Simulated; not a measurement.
A 16-atom cell of (Rh,Ir) started in the face-centred cubic structure, site fractions Rh 0.875, Ir 0.125, short-range order -0.05 among the nearest mixed sites of the first mixed sublattice (0 is random, a negative value favours unlike neighbours), space group Fmmm at the end, an ordered arrangement that its symmetry holds. The mixed sublattice has 16 sites.

The mixing enthalpy is taken against the end members in the face-centred cubic type, relaxed in the same cell and mesh.

Level of theory: PBE (plane waves to 420 eV, PAW). Spin–orbit coupling is left out. Its k-point mesh 6×6×6, Fermi–Dirac width 0.05 eV.

```csv
cell,energy at zero smearing (eV)
Rh,-102446.275
Ir,-190964.929
IrRh7,-113511.280
```

Work out the mixing enthalpy per mixed site and the interaction parameter Ω of a regular solution.

With x = 2/16 of the second end member, ΔH = [-113511.280 − 14/16 × (-102446.275) − 2/16 × (-190964.929)] / 16 = -10.8 meV against the separate end members. Ω = ΔH / x(1 − x) = -99 meV.
